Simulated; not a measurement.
## How a calculation on a (001) slab of CaB6 (cut from a parent of space group no. 221; 14 atoms in the cell) responds to its settings

```yaml
crystal:
  lattice:
    - [4.23528, 0.00000, 0.00000]
    - [0.00000, 4.23528, 0.00000]
    - [0.00000, 0.00000, 23.44220]
  atoms:
    - { symbol: Ca, position: [0.00000, 0.00000, 0.48220] }
    - { symbol: Ca, position: [0.00000, 0.00000, 0.65873] }
    - { symbol: B, position: [0.20168, 0.50000, 0.39393] }
    - { symbol: B, position: [0.79832, 0.50000, 0.39393] }
    - { symbol: B, position: [0.50000, 0.20168, 0.39393] }
    - { symbol: B, position: [0.50000, 0.79832, 0.39393] }
    - { symbol: B, position: [0.50000, 0.50000, 0.34126] }
    - { symbol: B, position: [0.50000, 0.50000, 0.44659] }
    - { symbol: B, position: [0.20168, 0.50000, 0.57047] }
    - { symbol: B, position: [0.79832, 0.50000, 0.57047] }
    - { symbol: B, position: [0.50000, 0.20168, 0.57047] }
    - { symbol: B, position: [0.50000, 0.79832, 0.57047] }
    - { symbol: B, position: [0.50000, 0.50000, 0.51780] }
    - { symbol: B, position: [0.50000, 0.50000, 0.62313] }
```

Base run A: PBE, PAW files run with an electronic-structure code, self-consistent single point.

Its settings: basis.ecutwfc = 420 eV; kpoints.mp_grid.grid = 10 10 1; hamiltonian.xc = pbe; hamiltonian.pseudopotentials = {kind: paw} (the program's default PAW files); scf.occupations.method = methfessel_paxton; scf.occupations.width = 0.05 eV.

The starting cell comes from a database of computed structures (which also holds hypothetical and non-ambient phases and stackings), without a prior relaxation at this level. The slab is cut from that crystal, and its faces are unrelaxed. Its lattice was rescaled in the plane by a random factor within 2.5 % of one. Spin polarisation is off, though cut faces can carry moments; the slab shows a gap of only 0.03 eV on this k-mesh, less than the smearing width. The two faces of this cut differ, and no dipole correction was used. In the base run, forces exceed 1 eV/Å.

ΔF is the free energy per atom less that of run A. 

Run A gave: largest force (eV/Å) 4.535.

Runs:
- B: lattice scaled in the plane by 0.97
- C: lattice scaled in the plane by 0.97; basis.ecutwfc: 420 eV → 250 eV
- D: lattice scaled in the plane by 0.985
- E: lattice scaled in the plane by 0.985; basis.ecutwfc: 420 eV → 250 eV
- F: lattice scaled in the plane by 1.015
- G: lattice scaled in the plane by 1.015; basis.ecutwfc: 420 eV → 250 eV
- H: lattice scaled in the plane by 1.03
- I: lattice scaled in the plane by 1.03; basis.ecutwfc: 420 eV → 250 eV

What does run C change against A?

The free energy rises by 130 meV/atom and the largest force goes from 4.535 to 4.169 eV/Å.

What does run E change against A?

The free energy rises by 124 meV/atom and the largest force goes from 4.535 to 4.468 eV/Å.

| run | ΔF (meV/atom) | largest force (eV/Å) |
|---|---|---|
| A | 0.00 | 4.535 |
| B | -3.5 | 4.176 |
| C | 129.7 | 4.169 |
| D | -8.0 | 4.458 |
| E | 124.1 | 4.468 |
| F | 19.7 | 4.704 |
| G | 151.1 | 4.742 |
| H | 49.4 | 4.940 |
| I | 180.7 | 4.994 |

Keys are those of the program.
